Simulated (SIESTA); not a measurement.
SIESTA run on CaCoF₆ (R-3, 8 atoms in the cell): self-consistent single point.

Method of the run: LDA PW92, numerical atomic orbitals DZP, PseudoDojo LDA standard norm-conserving potentials (rewritten from UPF to PSML) (SIESTA).

```xyz
8
Lattice="2.6213 1.5134 4.7356 -2.6213 1.5134 4.7356 0.0000 -3.0268 4.7356" Properties=species:S:1:pos:R:3 pbc="T T T"
Ca     0.0000     0.0000     7.1033
Co     0.0000     0.0000     0.0000
F     -0.7315     1.7099     8.4041
F      0.7315    -1.7099     5.8025
F     -1.1151    -1.4884     8.4041
F      1.1151     1.4884     5.8025
F      1.8465    -0.2215     8.4041
F     -1.8465     0.2215     5.8025
```
Moments meant for the start (each program seeds them in its own way; μB, in the order of the atoms Ca Co F F F F F F): 0.0 3.0 0.0 0.0 0.0 0.0 0.0 0.0.

Reference input (self-consistent single point, DFT, GGA PBEsol, numerical atomic orbitals DZP, PseudoDojo PBEsol standard norm-conserving potentials (rewritten from UPF to PSML)): XC.functional = GGA; XC.authors = PBEsol; potentials = PseudoDojo PBEsol standard; PAO.BasisSize = DZP; PAO.EnergyShift = 0.01 Ry; MeshCutoff = 350 Ry; kgrid.MonkhorstPack = 4 4 4; OccupationFunction = FD; ElectronicTemperature = 580.23 K; Spin = polarized; DM.InitSpin = [1 +0.00, 2 +3.00, 3 +0.00, 4 +0.00, 5 +0.00, 6 +0.00, 7 +0.00, 8 +0.00]; MaxSCFIterations = 150. This run's input differs from it in these lines:

```diff
@@ -1,2 +1,2 @@
-# files in the folder: Ca.psml Co.psml F.psml (PseudoDojo PBEsol standard)
+# files in the folder: Ca.psml Co.psml F.psml (PseudoDojo LDA standard)
 SystemName  CaCoF6
@@ -29,4 +29,4 @@
 
-XC.functional                GGA
-XC.authors                   PBEsol
+XC.functional                LDA
+XC.authors                   PW92
 PAO.BasisSize                DZP
```

Output, abridged:

```
        iscf     Eharris(eV)        E_KS(eV)     FreeEng(eV)     dDmax    Ef(eV) dHmax(eV)
   scf:    1    -9130.836431    -9191.210532    -9191.218259  0.860939 -1.602427 42.087169
     spin moment: {S} , |S| = {        0.0        0.0    4.97013 }     4.97013
   scf:    2    -9217.471564    -9205.125507    -9205.128104  0.214221 -4.260583 30.133355
     spin moment: {S} , |S| = {        0.0        0.0    4.99305 }     4.99305
   scf:    3    -9022.080593    -9169.846341    -9169.955547  0.679167 -8.550542 49.727156
     spin moment: {S} , |S| = {        0.0        0.0    0.60863 }     0.60863
   [... lines left out ...]
     spin moment: {S} , |S| = {        0.0        0.0    0.99997 }     0.99997
   scf:   59    -9222.018797    -9222.018799    -9222.097151  0.000013 -7.590079  0.000140
     spin moment: {S} , |S| = {        0.0        0.0    0.99997 }     0.99997
   scf:   60    -9222.018801    -9222.018800    -9222.097152  0.000044 -7.590158  0.000060
     spin moment: {S} , |S| = {        0.0        0.0    0.99997 }     0.99997
   scf:   61    -9222.018800    -9222.018800    -9222.097151  0.000006 -7.590174  0.000047
     spin moment: {S} , |S| = {        0.0        0.0    0.99997 }     0.99997
SCF Convergence by DM+H criterion
max |DM_out - DM_in|         :     0.0000060105
max |H_out - H_in|      (eV) :     0.0000471029
SCF cycle converged after 61 iterations

Using DM_out to compute the final energy and forces

siesta: E_KS(eV) =            -9222.0188

siesta: E_KS - E_eggbox =     -9222.0188

siesta: Atomic forces (eV/Ang):
     1   -0.000000   -0.000000   -0.000000
     2    0.000000    0.000000   -0.000000
     3    0.472474    1.138131    0.884328
     4   -0.472474   -1.138130   -0.884328
     5   -1.221887   -0.159891    0.884328
     6    1.221887    0.159891   -0.884327
     7    0.749413   -0.978240    0.884328
     8   -0.749413    0.978240   -0.884327
   Tot    0.000000    0.000001    0.000001
   Max    1.221887
   Res    0.758388    sqrt( Sum f_i^2 / 3N )
   Max    1.221887    constrained

   [... lines left out ...]
siesta: FreeEng =     -9222.097151
siesta: Cell volume =        112.715543 Ang**3
siesta:        -133.70519357       -211.90660201  kBar
   [... lines left out ...]
     1     1.065843    8.934157   -0.000032  Ca
     2     0.911913   16.088087    0.799349  Co
     3    -0.329626    7.329626    0.033443  F
     4    -0.329626    7.329626    0.033443  F
     5    -0.329626    7.329626    0.033443  F
     6    -0.329626    7.329626    0.033443  F
     7    -0.329626    7.329626    0.033443  F
     8    -0.329626    7.329626    0.033443  F
 Total    -0.000000                0.999973
```

The run converged in 61 iterations. Against the reference run the pressure goes from -2.22 to -13.37 GPa, the largest force goes from 0.178 to 1.517 eV/Å and the size of the net moment goes from 0.54 to 0.12 μB/atom. The two runs end in different spin states of Co: a high-moment one in the reference (4.29 μB per cell) and a low-spin one here (1.00 μB per cell). The changes in pressure and force therefore mix the effect of the functional with that of the spin state; neither functional was run in the other's state.

The starting cell comes from a database of computed structures (which also holds hypothetical and non-ambient phases and stackings), without a prior relaxation at this level. With one magnetic atom in the cell only a parallel order is possible. Values carry the incompleteness of an atom-centred basis. With a pressure of about -13 GPa the cell is away from its equilibrium volume at this level. Forces in this geometry exceed 1 eV/Å.

Cost on one core of a shared machine: roughly 90 s.
